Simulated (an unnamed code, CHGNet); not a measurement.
**L1₀ (CuAu-type) FePd: properties by level of theory**

| level (code) | lattice parameter a (Å) | c axis length (Å) |
|---|---|---|
| CHGNet 0.3.0 (CHGNet) | 2.782 | 3.582 |
| LDA (unnamed code) | 2.635 | 3.672 |
| PBE (unnamed code) | 2.711 | 3.771 |
| r²SCAN (unnamed code) | 2.707 | 3.739 |
| HSE06 (unnamed code) | 2.751 | 3.739 |
| PBE0 (unnamed code) | 2.753 | 3.738 |

The unnamed code's density-functional and Hartree–Fock values are scalar-relativistic unless marked +SOC, with PAW data made under PBE.

Spin-polarised runs: LDA (parallel moments), PBE (parallel moments), r²SCAN (parallel moments), HSE06 (parallel moments), PBE0 (parallel moments).

The unnamed code is a first-principles code.
